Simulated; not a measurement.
PBE against PBEsol: B, isotropic strain +3.60 %

Start from B in a hypothetical structure without icosahedra, not the element's stable form (space group Cmce, No. 64; a = 2.938 Å, b = 5.324 Å, c = 3.264 Å).

(Cell as relaxed with PBE.)

Levels (PAW): PBE (420 eV, no spin-orbit coupling); PBEsol (420 eV, no spin-orbit coupling).

Each level relaxes its own structure.

| base | PBE | PBEsol |
|---|---|---|
| volume per atom | 6.38 Å³ | 6.30 Å³ |
| band gap | zero | zero |

The change: an isotropic linear strain of +3.60 %, atoms relaxed at fixed cell.

| quantity | PBE | PBEsol |
|---|---|---|
| pressure | -23.1 GPa | -23.7 GPa |
| energy relative to the base (free energy F) | +56 meV/atom | +57 meV/atom |
| largest internal atomic displacement | 0.007 Å | 0.006 Å |

PBE's pressure lies 0.7 GPa above PBEsol's; PBE's energy relative to the base lies 0.9 meV/atom below PBEsol's; the largest internal atomic displacements are nearly the same. Neither level is exact; PBEsol is the comparison here, not a measurement.

Relaxations keep the symmetry of their start, so a distortion to a lower symmetry or another phase is not found.
